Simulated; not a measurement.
Input:

```xyz
8
Lattice="6.0513 0.0000 0.0000 0.0000 5.6036 0.0000 0.0000 0.0000 5.0322" Properties=species:S:1:pos:R:3 pbc="T T T"
Tl     1.5519     2.8561     1.2580
Tl     4.4994     2.7475     3.7741
Tl     1.5519     5.5493     3.7741
Tl     4.4994     0.0543     1.2580
F      5.1892     3.2536     1.2580
F      0.8621     2.3500     3.7741
F      5.1892     5.1518     3.7741
F      0.8621     0.4518     1.2580
```

No spin polarisation.

All numbers come from PBEsol (PAW; 420 eV plane waves; without spin-orbit coupling). Settings: 6×6×7 k-points, 0.05 eV Fermi–Dirac smearing.

Task: Predict the space group.

Result: Pbcm (No. 57).

Task: Estimate the stress (xx, yy, zz, yz, xz, xy; compression positive).

Result: (-0.09, -0.22, -0.19, 0.00, 0.00, 0.00) GPa.

The cells carry an imposed strain or load. Stability against distortions was not tested. The cell was made from TlF (space group Pbcm, No. 57) by this change: uniaxial strain ε_yy = +1.22 %.
